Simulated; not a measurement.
# (AlAs)7/(ZnSe)7 zinc blende (110) superlattice on AlAs

A (110) superlattice of 7 layers of AlAs and 7 of ZnSe (both in the zinc blende type), in-plane lattice that of AlAs; the cell holds Al7As7Zn7Se7. Offsets are the edge of ZnSe less that of AlAs.

Values marked by level come from PBE (plane waves to 420 eV, PAW); HSE06 (plane waves to 420 eV, PAW). Geometries and values that name no level are of the first. Scalar-relativistic, without spin–orbit coupling; PBE gaps are too small against experiment. Its k-point mesh 6×4×1, Fermi–Dirac width 0.01 eV. HSE06 ran on meshes of its own (5×4×5); its edges and gaps are taken over the mesh and over extra points off it, mostly where PBE has its edges.

* **period**: 28.37 Å
* **in-plane lattice vector**: 4.051 Å
* **PBE gap of the superlattice over the mesh and listed points off it**: 1.13 eV
* **valence offset, ZnSe less AlAs (PBE)**: -0.43 eV
* **conduction offset, ZnSe less AlAs (PBE)**: -0.78 eV
* **alignment (PBE)**: type II (staggered)
* **valence offset, ZnSe less AlAs (HSE06 edges on the PBE line-up)**: -0.62 eV
* **conduction offset, ZnSe less AlAs (HSE06 edges on the PBE line-up)**: -0.50 eV
* **alignment (HSE06 edges on the PBE line-up)**: type II (staggered)

```yaml
crystal:
  lattice:
    - [4.05122, 0.00000, 0.00000]
    - [0.00000, 5.72716, 0.00000]
    - [0.00000, 0.00000, 28.37474]
  atoms:
    - { symbol: Al, position: [0.00000, 0.99618, 0.00113] }
    - { symbol: As, position: [0.50000, 0.24051, 0.99974] }
    - { symbol: Al, position: [0.50000, 0.48534, 0.07129] }
    - { symbol: As, position: [0.00000, 0.73576, 0.07091] }
    - { symbol: Al, position: [0.00000, 0.98661, 0.14246] }
    - { symbol: As, position: [0.50000, 0.23654, 0.14274] }
    - { symbol: Al, position: [0.50000, 0.48652, 0.21397] }
    - { symbol: As, position: [0.00000, 0.73656, 0.21397] }
    - { symbol: Al, position: [0.00000, 0.98661, 0.28548] }
    - { symbol: As, position: [0.50000, 0.23654, 0.28520] }
    - { symbol: Al, position: [0.50000, 0.48534, 0.35664] }
    - { symbol: As, position: [0.00000, 0.73576, 0.35703] }
    - { symbol: Al, position: [0.00000, 0.99618, 0.42681] }
    - { symbol: As, position: [0.50000, 0.24051, 0.42819] }
    - { symbol: Zn, position: [0.50000, 0.49754, 0.49670] }
    - { symbol: Se, position: [0.00000, 0.75848, 0.49972] }
    - { symbol: Zn, position: [0.00000, 0.01646, 0.57111] }
    - { symbol: Se, position: [0.50000, 0.26550, 0.57116] }
    - { symbol: Zn, position: [0.50000, 0.51469, 0.64252] }
    - { symbol: Se, position: [0.00000, 0.76490, 0.64238] }
    - { symbol: Zn, position: [0.00000, 0.01480, 0.71397] }
    - { symbol: Se, position: [0.50000, 0.26506, 0.71397] }
    - { symbol: Zn, position: [0.50000, 0.51469, 0.78542] }
    - { symbol: Se, position: [0.00000, 0.76490, 0.78556] }
    - { symbol: Zn, position: [0.00000, 0.01646, 0.85683] }
    - { symbol: Se, position: [0.50000, 0.26550, 0.85677] }
    - { symbol: Zn, position: [0.50000, 0.49754, 0.93123] }
    - { symbol: Se, position: [0.00000, 0.75848, 0.92822] }
```
